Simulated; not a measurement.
The reference is MoTe2 in the 2H-MoS2 type structure (space group P6_3/mmc, No. 194; a = 3.542 Å, c = 14.182 Å; layered, stacked along the Cartesian z axis). Axes: x lies along a and z along c of the hexagonal cell.

Method: Kohn–Sham DFT with the r2SCAN+rVV10 functional, run with PAW and 500 eV plane waves, without spin-orbit coupling.

For the base:

```
Item                            Result
-----------------------------  -------
Shortest interatomic distance  2.721 Å
Band gap                       0.87 eV
```

Modification: strain tensor (xx, yy, zz, yz, xz, xy) = (+0.70, −1.58, +0.75, −2.79, −0.73, +1.43) %, atoms relaxed at fixed cell.

Predict the new shortest interatomic distance and band gap.

The shortest interatomic distance drops by 0.017 Å, from 2.721 Å to 2.704 Å; the band gap grows by 0.04 eV to 0.91 eV.

Spin-orbit coupling, missing from the scalar runs, can matter with Te. No phonon test of stability was made.
